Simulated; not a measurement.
HgF (I4/mmm, No. 139; structure not from a measured cell) was calculated with PBE-D4 (plane waves, PAW).

Settings: plane-wave cutoff 500 eV, scalar-relativistic PAW data made under PBE.

Computed at the level's own relaxed cell.

Task: Give the computed volume per atom, lattice constant a and c axis length.

Result: 
- volume per atom = 19.24 Å³/atom
- lattice constant a = 3.750 Å
- c axis length = 10.943 Å

Note: the relaxation could not lower the start's symmetry, so the cell can be a saddle point above a distorted one.

Spin–orbit coupling is not included; it can shift volumes and moduli of such heavy elements.

Static lattice: no zero-point or thermal effects.

It cost about 40 core-seconds (a rough figure) of CPU time.
